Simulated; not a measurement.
The reference is TlBr in the CsCl type structure (space group Pm-3m, No. 221; a = 3.915 Å). Axes: x, y, z lie along the cube axes.

Level of theory: PBEsol, PAW, 420 eV (no SOC).

One thing is altered: an isotropic linear strain of −2.00 %, atoms relaxed at fixed cell.

Predict the stress tensor and what it implies for the stiffness.

Stress of the strained cell less that of the base (GPa, compression positive):
```
   1.91    0.00    0.00
   0.00    1.91    0.00
   0.00    0.00    1.91
```

Then B = −ΔP/(ΔV/V₀) with ΔV/V₀ = -0.0588 gives secant stiffness values (nonlinear terms included at this strain): B ≈ 33 GPa.

As a check, the harmonic strain energy −½ V₀ Δσ:ε is 11 meV/atom; the computed energy rise is 9.8 meV/atom.

Stability against distortions was not tested.
